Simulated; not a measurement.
Phonon-limited resistivity of Ca (Fm-3m) against temperature in μΩ·cm, PBEsol, DFPT electron-phonon coupling, linearised Boltzmann equation, harmonic crystal at a fixed cell.

```tsv
T	ρ
50 K	0.81
77 K	…
100 K	2.7
150 K	4.6
200 K	6.4
250 K	…
273 K	8.9
300 K	9.7
350 K	11.3
400 K	…
500 K	15.4
600 K	17.7
800 K	22
```

Q: Complete the blanks.

A: 
- 77 K, ρ: 1.85
- 250 K, ρ: 8.1
- 400 K, ρ: 12.7

A metal at this level (no band gap). Real calcium conducts much better: its measured resistivity at room temperature is well below the value calculated here. Only scattering by harmonic phonons is included (no impurities, grain boundaries, electron-electron scattering or thermal expansion). Spin-orbit coupling is left out. The run warned that the eigensolver left some states short of its tolerance. Halving the electron mesh (28x28x28) moves the resistivity by up to 10 %. Smearing 0.20 eV; phonons on a 4x4x4 q mesh, which this run doesn't test and which matters most at low temperature.
